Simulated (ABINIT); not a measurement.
ABINIT run on RhCl3 (C2/m, 8 atoms in the cell): self-consistent single point

Level of theory: LDA (PW92), PAW (JTH v2.0 LDA PAW) (plane waves; ABINIT).

This input was run:

```
# RhCl3, JTH v2.0 LDA PAW
pp_dirpath "./"
pseudos "Rh.LDA_PW-JTH.xml, Cl.LDA_PW-JTH.xml"
acell 3*1.0
rprim
         5.6696980486   -9.8200562929   -0.0000000000
         5.6696980486    9.8200562929    0.0000000000
        -3.7036232090    0.0000000000   11.1174968967
natom 8
ntypat 2
znucl 45 17
typat 1 1 2 2 2 2 2 2
xcart
         3.0002750000    3.4646438160    0.0000000000
         3.0002750000   -3.4646438160   -0.0000000000
         4.0540868231   -1.8261716010    1.3129372294
        -0.0134098231    1.8261716010    4.5701887706
        -0.0134098231   -1.8261716010    4.5701887706
         4.0540868231    1.8261716010    1.3129372294
         3.1490738454    0.0000000000    4.5663647387
         0.8916031546    0.0000000000    1.3167612613
      Angstrom
ecut 26
pawecutdg 52
occopt 1
nband 42
kptopt 1
ngkpt 4 4 3
nshiftk 1
shiftk 0 0 0
nstep 50
tolvrs 1.0e-10
diemac 4
prtwf 0
prtden 0
enunit 2
```

The program printed (abridged):

```
 Symmetries : space group C2/m (# 12); Bravais mC (1-face-center monocl.)

 -outvars: echo values of preprocessed input variables --------
            acell      1.0000000000E+00  1.0000000000E+00  1.0000000000E+00 Bohr
           diemac      4.00000000E+00
             ecut      2.60000000E+01 Hartree
           enunit           2
              ixc       -1012
         kptrlatt        4    0    0      0    4    0      0    0    3
          kptrlen      3.51545169E+01
            natom           8
            nband          42
            ngfft          54      54      54
          ngfftdg          75      75      80
             nkpt          17
            nstep          50
             nsym           4
           ntypat           2
        pawecutdg      5.20000000E+01 Hartree
            rprim      5.6696980486E+00 -9.8200562929E+00 -0.0000000000E+00
                       5.6696980486E+00  9.8200562929E+00  0.0000000000E+00
                      -3.7036232090E+00  0.0000000000E+00  1.1117496897E+01
          spgroup          12
           tolvrs      1.00000000E-10
            typat      1  1  2  2  2  2  2  2
           useylm           1
             xred      1.6664000072E-01  8.3336000364E-01  0.0000000000E+00
                       8.3336000364E-01  1.6664000072E-01  0.0000000000E+00
                       9.2422000404E-01  5.7280000250E-01  2.2316999879E-01
                       7.5780000327E-02  4.2720000186E-01  7.7683000121E-01
                       4.2720000186E-01  7.5780000327E-02  7.7683000121E-01
                       5.7280000250E-01  9.2422000404E-01  2.2316999879E-01
                       7.7831000340E-01  7.7831000340E-01  7.7618000121E-01
                       2.2169000096E-01  2.2169000096E-01  2.2381999879E-01
            znucl       45.00000   17.00000

== DATASET  1 ==================================================================

 Real(R)+Recip(G) space primitive vectors, cartesian coordinates (Bohr,Bohr^-1):
 R(1)=  5.6696980 -9.8200563  0.0000000  G(1)=  0.0881881 -0.0509162  0.0293785
 R(2)=  5.6696980  9.8200563  0.0000000  G(2)=  0.0881881  0.0509162  0.0293785
 R(3)= -3.7036232  0.0000000 11.1174969  G(3)=  0.0000000  0.0000000  0.0899483
 Unit cell volume ucvol=  1.2379723E+03 bohr^3
 Angles (23,13,12)=  9.90926178E+01  9.90926178E+01  1.19999248E+02 degrees

 Coarse grid specifications (used for wave-functions):

 getcut: wavevector=  0.0000  0.0000  0.0000  ngfft=  54  54  54
         ecut(hartree)=     26.000   => boxcut(ratio)=   2.00773

 Fine grid specifications (used for densities):

 getcut: wavevector=  0.0000  0.0000  0.0000  ngfft=  75  75  80
         ecut(hartree)=     52.000   => boxcut(ratio)=   2.01064

   5.24819371E+03                                ecore*ucvol(ha*bohr**3)

_setup2: Arith. and geom. avg. npw (full set) are    7838.063    7838.043

--- !BeginCycle
solver: {iscf: 17, nstep: 50, nline: 4, wfoptalg: 10, }
tolerances: {tolvrs: 1.00E-10, }
...

     iter   Etot(hartree)      deltaE(h)  residm     nres2
 ETOT  1  -296.23018545849    -2.962E+02 2.301E+01 1.289E+02
 ETOT  2  -314.94907307273    -1.872E+01 4.909E-01 1.795E+02
 ETOT  3  -314.66488637941     2.842E-01 2.269E-01 4.490E+01
 ETOT  4  -314.62513675675     3.975E-02 2.894E-02 3.105E+01
 ETOT  5  -314.54715413304     7.798E-02 3.456E-03 4.738E+00
 ETOT  6  -314.53337348850     1.378E-02 3.416E-04 2.333E-01
   [... 7 lines left out ...]
 ETOT 14  -314.53283207451    -1.226E-10 4.554E-11 3.161E-08
 ETOT 15  -314.53283207452    -5.684E-12 1.334E-11 1.249E-08
 ETOT 16  -314.53283207452    -6.253E-13 3.578E-12 1.042E-09
 ETOT 17  -314.53283207452     2.615E-12 8.074E-13 2.008E-10
 ETOT 18  -314.53283207452    -1.137E-12 1.348E-13 5.693E-11

 At SCF step   18       nres2   =  5.69E-11 < tolvrs=  1.00E-10 =>converged.

 Cartesian components of stress tensor (hartree/bohr^3)
  sigma(1 1)=  1.56209568E-04  sigma(3 2)=  0.00000000E+00
  sigma(2 2)=  1.57298346E-04  sigma(3 1)= -1.02367710E-06
  sigma(3 3)=  1.50495357E-04  sigma(2 1)=  0.00000000E+00

 ----iterations are completed or convergence reached----

 reduced coordinates (array xred) for    8 atoms
       0.166640000724      0.833360003640      0.000000000000
       0.833360003640      0.166640000724      0.000000000000
       0.924220004037      0.572800002500      0.223169998787
       0.075780000327      0.427200001864      0.776830001213
       0.427200001864      0.075780000327      0.776830001213
       0.572800002500      0.924220004037      0.223169998787
       0.778310003403      0.778310003403      0.776180001210
       0.221690000961      0.221690000961      0.223819998790
 cartesian forces (eV/Angstrom) at end:
    1     -0.00000000000000    -0.00249007932640     0.00000000000000
    2     -0.00000000000000     0.00249007932640     0.00000000000000
    3      0.13980185099891    -0.24870401534965    -0.50040801730824
    4     -0.13980185099891     0.24870401534965     0.50040801730824
    5     -0.13980185099891    -0.24870401534965     0.50040801730824
    6      0.13980185099891     0.24870401534965    -0.50040801730824
    7      0.29567060990766    -0.00000000000000     0.51867421212948
    8     -0.29567060990766    -0.00000000000000    -0.51867421212948
 frms,max,avg= 2.9155661E-01 5.1867421E-01   0.000E+00  0.000E+00  0.000E+00 e/A
 length scales=  1.000000000000  1.000000000000  1.000000000000 bohr
              =  0.529177208590  0.529177208590  0.529177208590 angstroms
 Fermi (or HOMO) energy (hartree) =   0.12471   Average Vxc (hartree)=  -0.35213
 Eigenvalues (hartree) for nkpt=  17  k points:
 kpt#   1, nband= 42, wtk=  0.02083, kpt=  0.0000  0.0000  0.0000 (reduced coord)
  -2.74747   -2.74740   -1.57088   -1.57082   -1.57014   -1.57008   -1.56988   -1.56968
  -0.45370   -0.41452   -0.41349   -0.41342   -0.41306   -0.41287   -0.07702   -0.07510
  -0.05913   -0.05755   -0.05732   -0.05379   -0.04357   -0.04294   -0.01613   -0.01456
  -0.01335   -0.00443    0.03479    0.05118    0.05272    0.06336    0.06363    0.06757
   0.08035    0.09436    0.09851    0.10147    0.11316    0.11519    0.17929    0.18443
   0.19229    0.19379
 prteigrs : prtvol=0 or 1, do not print more k-points.

 Fermi (or HOMO) energy (eV) =   3.39366   Average Vxc (eV)=  -9.58186
 Eigenvalues (   eV  ) for nkpt=  17  k points:
 kpt#   1, nband= 42, wtk=  0.02083, kpt=  0.0000  0.0000  0.0000 (reduced coord)
 -74.76233  -74.76057  -42.74591  -42.74421  -42.72563  -42.72392  -42.71860  -42.71319
 -12.34572  -11.27954  -11.25158  -11.24971  -11.24002  -11.23465   -2.09579   -2.04358
  -1.60897   -1.56600   -1.55971   -1.46372   -1.18551   -1.16840   -0.43886   -0.39633
  -0.36323   -0.12054    0.94681    1.39277    1.43447    1.72417    1.73140    1.83879
   2.18645    2.56760    2.68046    2.76119    3.07936    3.13450    4.87874    5.01865
   5.23238    5.27330
 prteigrs : prtvol=0 or 1, do not print more k-points.

--- !EnergyTerms
comment             : Components of total free energy in Hartree
kinetic             :  6.82536613798955E+01
hartree             :  1.21321064774623E+02
xc                  : -3.76829032552870E+01
Ewald energy        : -1.71630393921906E+02
psp_core            :  4.23934671034066E+00
local_psp           : -3.57618594745412E+02
spherical_terms     :  5.85849843782569E+01
total_energy        : -3.14532834679489E+02
total_energy_eV     : -8.55887370103750E+03
...

-Cartesian components of stress tensor (GPa)         [Pressure= -4.5505E+00 GPa]
- sigma(1 1)=  4.59584337E+00  sigma(3 2)=  0.00000000E+00
- sigma(2 2)=  4.62787633E+00  sigma(3 1)= -3.01176149E-02
- sigma(3 3)=  4.42772552E+00  sigma(2 1)=  0.00000000E+00

 Calculation completed.
```

The run converged in 18 iterations.

The starting cell comes from a database of computed structures (which also holds hypothetical and non-ambient phases and stackings), without a prior relaxation at this level. With a pressure of about -5 GPa the cell is away from its equilibrium volume at this level.

These are the values that this program gave, and no reference: the one-centre exchange-correlation terms come from a truncated expansion.

Cost on one core of a shared machine: roughly 6 min.
